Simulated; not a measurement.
## Au, response to strain

Consider Au in the fcc (Cu type) structure (space group Fm-3m, No. 225; a = 4.083 Å; relaxed with 0.1 eV smearing). Axes: x, y, z lie along the cube axes.

Strains are applied to the cell and any free atomic positions relax; under biaxial strain the out-of-plane vector relaxes too.

The values are results of PBEsol, no SOC, not measurements.

Candidates:
(a) biaxial strain −1.50 %, plane normal [001], relaxed out of plane
(b) biaxial strain +0.50 %, plane normal [001], relaxed out of plane
(c) biaxial strain +2.50 %, plane normal [001], relaxed out of plane
(d) biaxial strain −0.50 %, plane normal [001], relaxed out of plane

Notes on the quantities. in-plane stress: mean in-plane stress (compression positive).

Q: Order them by in-plane stress, highest first.

A: (a) biaxial strain −1.50 %, plane normal [001], relaxed out of plane (+1.5 GPa), (d) biaxial strain −0.50 %, plane normal [001], relaxed out of plane (+0.4 GPa), (b) biaxial strain +0.50 %, plane normal [001], relaxed out of plane (-0.4 GPa), (c) biaxial strain +2.50 %, plane normal [001], relaxed out of plane (-1.1 GPa)

No phonon test of stability was made.
